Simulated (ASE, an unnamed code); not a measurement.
A thermal frame of ScAl3, cell Sc27Al81, held well above this temperature first, at a temperature that wasn't checked against the liquidus, so perhaps supercooled [in the CHGNet run: it was liquid; mean temperature 1705 K (target 1720 K); density 2.52 g/cm³, volume +20 % from the start crystal's], from MD with the machine-learned potential CHGNet 0.3.0 in ASE at 1720 K. These are PBE (plane waves, PAW; the unnamed code) values and carry that method's errors.

```
Quantity                                          Result
-----------------  -------------------------------------
plane-wave cutoff                                 420 eV
k-points                      one point, (1/4, 1/4, 1/4)
Fermi-Dirac width                               0.148 eV
spin               not polarised; no spin-orbit coupling
```

A check of the k-sampling: on the last frame of the same run a denser mesh moved the PBE forces by 0.030 eV/Å rms, the static pressure by 0.00 GPa and the free energy by 0 meV/atom.

```yaml
crystal:
  lattice:
    - [13.07873, 0.00000, 0.00000]
    - [0.00000, 13.07873, 0.00000]
    - [0.00000, 0.00000, 13.07873]
  atoms:
    - { symbol: Sc, position: [0.00516, 0.00570, 0.04625] }
    - { symbol: Al, position: [0.06517, 0.16605, 0.25422] }
    - { symbol: Al, position: [0.17858, 0.01733, 0.16530] }
    - { symbol: Al, position: [0.06520, 0.20882, 0.03525] }
    - { symbol: Sc, position: [0.98693, 0.94509, 0.31497] }
    - { symbol: Al, position: [0.17301, 0.06826, 0.40952] }
    - { symbol: Al, position: [0.05758, 0.93630, 0.50155] }
    - { symbol: Al, position: [0.21976, 0.28182, 0.18222] }
    - { symbol: Sc, position: [0.92642, 0.98549, 0.65420] }
    - { symbol: Al, position: [0.15395, 0.05927, 0.87243] }
    - { symbol: Al, position: [0.04383, 0.89818, 0.82844] }
    - { symbol: Al, position: [0.30537, 0.15740, 0.74688] }
    - { symbol: Sc, position: [0.93641, 0.17856, 0.85397] }
    - { symbol: Al, position: [0.95642, 0.33992, 0.18663] }
    - { symbol: Al, position: [0.11426, 0.48894, 0.88264] }
    - { symbol: Al, position: [0.45622, 0.49013, 0.83917] }
    - { symbol: Sc, position: [0.04045, 0.22723, 0.44989] }
    - { symbol: Al, position: [0.90506, 0.60569, 0.62027] }
    - { symbol: Al, position: [0.01347, 0.51269, 0.47440] }
    - { symbol: Al, position: [0.11022, 0.47986, 0.29035] }
    - { symbol: Sc, position: [0.01849, 0.37562, 0.70646] }
    - { symbol: Al, position: [0.93014, 0.40973, 0.89137] }
    - { symbol: Al, position: [0.16872, 0.28198, 0.86707] }
    - { symbol: Al, position: [0.14387, 0.58301, 0.61885] }
    - { symbol: Sc, position: [0.98731, 0.59771, 0.03080] }
    - { symbol: Al, position: [0.98501, 0.80361, 0.14394] }
    - { symbol: Al, position: [0.94286, 0.62911, 0.27195] }
    - { symbol: Al, position: [0.12586, 0.78626, 0.01010] }
    - { symbol: Sc, position: [0.98349, 0.72643, 0.44911] }
    - { symbol: Al, position: [0.83305, 0.86455, 0.48194] }
    - { symbol: Al, position: [0.08782, 0.80530, 0.64041] }
    - { symbol: Al, position: [0.28723, 0.89986, 0.35061] }
    - { symbol: Sc, position: [0.06798, 0.66283, 0.80554] }
    - { symbol: Al, position: [0.84723, 0.00123, 0.89414] }
    - { symbol: Al, position: [0.29435, 0.58519, 0.85712] }
    - { symbol: Al, position: [0.28680, 0.76304, 0.71768] }
    - { symbol: Sc, position: [0.27093, 0.14446, 0.02813] }
    - { symbol: Al, position: [0.11174, 0.41661, 0.07391] }
    - { symbol: Al, position: [0.66038, 0.05017, 0.15790] }
    - { symbol: Al, position: [0.44833, 0.00961, 0.07511] }
    - { symbol: Sc, position: [0.33793, 0.16223, 0.31017] }
    - { symbol: Al, position: [0.43144, 0.99529, 0.47713] }
    - { symbol: Al, position: [0.67380, 0.01658, 0.55740] }
    - { symbol: Al, position: [0.58396, 0.17400, 0.27748] }
    - { symbol: Sc, position: [0.25379, 0.96674, 0.62111] }
    - { symbol: Al, position: [0.40611, 0.28891, 0.88450] }
    - { symbol: Al, position: [0.40554, 0.05047, 0.89282] }
    - { symbol: Al, position: [0.50335, 0.20429, 0.64370] }
    - { symbol: Sc, position: [0.32042, 0.43980, 0.01097] }
    - { symbol: Al, position: [0.39281, 0.51190, 0.21607] }
    - { symbol: Al, position: [0.27672, 0.37161, 0.36747] }
    - { symbol: Al, position: [0.74661, 0.48392, 0.97379] }
    - { symbol: Sc, position: [0.30509, 0.19802, 0.52130] }
    - { symbol: Al, position: [0.18198, 0.41934, 0.52523] }
    - { symbol: Al, position: [0.49815, 0.25735, 0.45140] }
    - { symbol: Al, position: [0.50316, 0.80490, 0.36519] }
    - { symbol: Sc, position: [0.27005, 0.38658, 0.72745] }
    - { symbol: Al, position: [0.57571, 0.44205, 0.09758] }
    - { symbol: Al, position: [0.55897, 0.17979, 0.85924] }
    - { symbol: Al, position: [0.47442, 0.52211, 0.43845] }
    - { symbol: Sc, position: [0.38975, 0.72933, 0.98729] }
    - { symbol: Al, position: [0.13185, 0.79562, 0.27432] }
    - { symbol: Al, position: [0.39865, 0.72878, 0.22777] }
    - { symbol: Al, position: [0.32178, 0.86141, 0.11643] }
    - { symbol: Sc, position: [0.19957, 0.64497, 0.16056] }
    - { symbol: Al, position: [0.20112, 0.74460, 0.50646] }
    - { symbol: Al, position: [0.39257, 0.80206, 0.54192] }
    - { symbol: Al, position: [0.43517, 0.97003, 0.25677] }
    - { symbol: Sc, position: [0.40406, 0.57905, 0.65024] }
    - { symbol: Al, position: [0.25416, 0.89529, 0.88008] }
    - { symbol: Al, position: [0.60005, 0.60331, 0.89537] }
    - { symbol: Al, position: [0.49231, 0.73704, 0.75948] }
    - { symbol: Sc, position: [0.66099, 0.00084, 0.97310] }
    - { symbol: Al, position: [0.86313, 0.18827, 0.04632] }
    - { symbol: Al, position: [0.80324, 0.91199, 0.16009] }
    - { symbol: Al, position: [0.72504, 0.29813, 0.93623] }
    - { symbol: Sc, position: [0.67639, 0.96954, 0.34481] }
    - { symbol: Al, position: [0.75035, 0.22833, 0.45682] }
    - { symbol: Al, position: [0.61278, 0.81211, 0.52496] }
    - { symbol: Al, position: [0.88257, 0.05498, 0.45578] }
    - { symbol: Sc, position: [0.50389, 0.97833, 0.68770] }
    - { symbol: Al, position: [0.73614, 0.10588, 0.74246] }
    - { symbol: Al, position: [0.68610, 0.86468, 0.69618] }
    - { symbol: Al, position: [0.12901, 0.17183, 0.65909] }
    - { symbol: Sc, position: [0.49872, 0.21957, 0.08731] }
    - { symbol: Al, position: [0.30746, 0.60357, 0.38784] }
    - { symbol: Al, position: [0.74465, 0.33013, 0.18522] }
    - { symbol: Al, position: [0.82345, 0.59803, 0.86487] }
    - { symbol: Sc, position: [0.83779, 0.14354, 0.26864] }
    - { symbol: Al, position: [0.65957, 0.39803, 0.36285] }
    - { symbol: Al, position: [0.86925, 0.38093, 0.48809] }
    - { symbol: Al, position: [0.50849, 0.34494, 0.26798] }
    - { symbol: Sc, position: [0.64269, 0.42620, 0.55569] }
    - { symbol: Al, position: [0.60823, 0.34860, 0.75217] }
    - { symbol: Al, position: [0.90230, 0.23022, 0.60764] }
    - { symbol: Al, position: [0.81582, 0.41468, 0.70533] }
    - { symbol: Sc, position: [0.77402, 0.68438, 0.06778] }
    - { symbol: Al, position: [0.61428, 0.82329, 0.13611] }
    - { symbol: Al, position: [0.76803, 0.51782, 0.17528] }
    - { symbol: Al, position: [0.89525, 0.82812, 0.97424] }
    - { symbol: Sc, position: [0.61142, 0.61457, 0.27305] }
    - { symbol: Al, position: [0.90080, 0.76549, 0.71023] }
    - { symbol: Al, position: [0.78154, 0.54563, 0.46358] }
    - { symbol: Al, position: [0.78673, 0.74951, 0.29559] }
    - { symbol: Sc, position: [0.69960, 0.61967, 0.69158] }
    - { symbol: Al, position: [0.52151, 0.87021, 0.91301] }
    - { symbol: Al, position: [0.42936, 0.37355, 0.60695] }
    - { symbol: Al, position: [0.70569, 0.80152, 0.93530] }
```

**Question.** Give the forces on atoms 1, 3, 17, 18, 43, 60, 69, 82, 90, 96 (eV/Å), the static pressure (no kinetic part).

**Answer.** 
```
atom             Fx Fy Fz
----  -------------------
Sc1   -0.450 -0.092 0.145
Al3    0.231 -0.750 1.374
Sc17   -0.170 0.968 0.192
Al18   0.655 -1.907 0.044
Al43   0.514 0.528 -0.002
Al60  0.738 -0.707 -0.079
Sc69  -0.511 0.513 -1.396
Al82  -0.160 -0.081 0.128
Al90   1.195 0.166 -0.632
Al96   -0.735 0.167 0.167
```
- static pressure (no kinetic part): -0.21 GPa
